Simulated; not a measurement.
For MgSe (F-43m, No. 216, 2 atoms in the cell; start mp-13031; another space group than a measured phase of this formula), PBE (plane waves, PAW) gives:

```
Item                      Result
------------------  ------------
lattice constant a       5.995 Å
cohesive energy     3.32 eV/atom
```

### Question
What does r²SCAN+rVV10 (plane waves, PAW) give for the same quantities?

### Answer

- lattice constant a: 5.928 Å (falls by 1.1 %)
- cohesive energy: 3.71 eV/atom (goes up by 0.39 eV/atom)

Changes are worked out from the printed values.

Unless a cell is named, each level is at its own relaxed cell (PBE 26.93, r²SCAN+rVV10 26.04 Å³/atom).

Caveats: the relaxation could not lower the start's symmetry, so the cell can be a saddle point above a distorted one (PBE, r²SCAN+rVV10). The program's density-functional and Hartree–Fock values are scalar-relativistic unless marked +SOC, with PAW data made under PBE.

A start named mp-… is a Materials Project structure, which need not be a measured phase.
